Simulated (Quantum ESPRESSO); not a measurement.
A user runs Quantum ESPRESSO on Sr₂Mg (Immm, 3 atoms in the cell) and asks whether the run is sound. The aim is a self-consistent single point with DFT, LDA (PZ), plane waves, GBRV 1.5 ultrasoft (LDA) pseudopotentials.

Input:

```fortran
&CONTROL
 calculation = 'scf',
 outdir = './out',
 pseudo_dir = './',
 tprnfor = .true.,
 tstress = .true.,
/
&SYSTEM
 ibrav = 0,
 nat = 3,
 ntyp = 2,
 ecutwfc = 40,
 ecutrho = 200,
 occupations = 'smearing',
 smearing = 'marzari-vanderbilt',
 degauss = 0.0036749,
/
&ELECTRONS
 conv_thr = 1.0d-8,
/
ATOMIC_SPECIES
Sr    87.6200  sr_lda_v1.uspp.F.UPF
Mg    24.3050  mg_lda_v1.4.uspp.F.UPF
CELL_PARAMETERS {angstrom}
  -2.0153600000     2.1330000000     7.4169450000
   2.0153600000    -2.1330000000     7.4169450000
   2.0153600000     2.1330000000    -7.4169450000
ATOMIC_POSITIONS {crystal}
Sr    0.8570000000    0.8570000000    0.0000000000
Sr    0.1430000000    0.1430000000    0.0000000000
Mg    0.5000000000    0.5000000000    0.0000000000
K_POINTS {automatic}
8 8 8  0 0 0
```

Output, abridged:

```
     Message from routine setup:
     using ibrav=0 with symmetry is DISCOURAGED, use correct ibrav instead
     G-vector sticks info
     --------------------
     sticks:   dense  smooth     PW     G-vecs:    dense   smooth      PW
   [... lines left out ...]
     Sr               10.00    87.62000     Sr( 1.00)
     Mg               10.00    24.30500     Mg( 1.00)

      8 Sym. Ops., with inversion, found

   Cartesian axes

     site n.     atom                  positions (alat units)
         1        Sr     tau(   1) = (   0.0000000   0.0000000   1.5937886  )
         2        Sr     tau(   2) = (   0.0000000   0.0000000   0.2659414  )
         3        Mg     tau(   3) = (   0.0000000   0.0000000   0.9298650  )

     number of k points=    95  Marzari-Vanderbilt smearing, width (Ry)=  0.0037
                       cart. coord. in units 2pi/alat
        k(    1) = (   0.0000000   0.0000000   0.0000000), wk =   0.0039062
        k(    2) = (   0.2473617   0.2337192   0.0000000), wk =   0.0156250
        k(    3) = (   0.4947235   0.4674383   0.0000000), wk =   0.0156250
   [... 92 lines left out ...]

     Dense  grid:    41001 G-vectors     FFT dimensions: (  72,  72,  72)

     Smooth grid:    29435 G-vectors     FFT dimensions: (  64,  64,  64)

     Initial potential from superposition of free atoms

     starting charge      29.6457, renormalised to      30.0000

     negative rho (up, down):  1.295E-01 0.000E+00
     Self-consistent Calculation

     iteration #  1     ecut=    40.00 Ry     beta= 0.70

     Threshold (ethr) on eigenvalues was too large:
     Diagonalizing with lowered threshold

     negative rho (up, down):  1.292E-01 0.000E+00

     total energy              =    -265.40489163 Ry
     estimated scf accuracy    <       0.19885207 Ry

     iteration #  2     ecut=    40.00 Ry     beta= 0.70

     negative rho (up, down):  1.302E-01 0.000E+00

     total energy              =    -265.35180466 Ry
     estimated scf accuracy    <       0.74050364 Ry

     iteration #  3     ecut=    40.00 Ry     beta= 0.70

     negative rho (up, down):  1.323E-01 0.000E+00

     total energy              =    -265.48262629 Ry
     estimated scf accuracy    <       0.02233730 Ry

   [... 3 blocks of this kind left out ...]

     iteration #  7     ecut=    40.00 Ry     beta= 0.70

     negative rho (up, down):  1.326E-01 0.000E+00

     total energy              =    -265.48441810 Ry
     estimated scf accuracy    <       0.00000008 Ry

     iteration #  8     ecut=    40.00 Ry     beta= 0.70

     negative rho (up, down):  1.326E-01 0.000E+00
     End of self-consistent calculation

     the Fermi energy is     5.0763 ev

!    total energy              =    -265.48441825 Ry
     estimated scf accuracy    <          5.7E-09 Ry
     smearing contrib. (-TS)   =      -0.00003085 Ry
     internal energy E=F+TS    =    -265.48438740 Ry

     convergence has been achieved in   8 iterations

     negative rho (up, down):  1.326E-01 0.000E+00

     Forces acting on atoms (cartesian axes, Ry/au):

     atom    1 type  1   force =     0.00000000    0.00000000    0.00269347
     atom    2 type  1   force =     0.00000000    0.00000000   -0.00269347
     atom    3 type  2   force =    -0.00000000   -0.00000000    0.00000000

     Total force =     0.003809     Total SCF correction =     0.000002

     negative rho (up, down):  1.326E-01 0.000E+00
          total   stress  (Ry/bohr**3)                   (kbar)     P=      -15.47
  -0.00005364   0.00000000   0.00000000           -7.89        0.00        0.00
   0.00000000  -0.00014119   0.00000000            0.00      -20.77        0.00
   0.00000000   0.00000000  -0.00012070            0.00        0.00      -17.76

   JOB DONE.
```

Task: Can these results be used? Check the input.

Result: The run is sound for the structure as typed, but the positions are rounded to 3 decimals, so the Sr atoms sit slightly off their intended places. The symmetry is not harmed here: the rounded positions keep Immm, and both inputs give 8 symmetry operations and 95 k-points. What changes is the geometry, and with it mainly the forces. For forces at the intended structure, type the positions in full. The run converged in 8 iterations without an error; against the input with full positions the free energy hardly moves (within 1 meV/atom), the pressure moves little (-1.56 to -1.55 GPa) and the largest force goes from 0.083 to 0.069 eV/Å.

The input with full positions differs as follows:
```diff
-Sr    0.8570000000    0.8570000000    0.0000000000
-Sr    0.1430000000    0.1430000000    0.0000000000
+Sr    0.8566100000    0.8566100000    0.0000000000
+Sr    0.1433900000    0.1433900000    0.0000000000
```

With that input, the run converged in 8 iterations: free energy E − TS -3612.0987 eV; Fermi level (on the code's own zero) 5.08 eV; pressure -1.56 GPa; largest force (vector length) 0.083 eV/Å (DFT, LDA (PZ), plane waves, GBRV 1.5 ultrasoft (LDA) pseudopotentials).

On the structure: the starting cell comes from a database of computed structures (which also holds hypothetical and non-ambient phases and stackings), without a prior relaxation at this level.
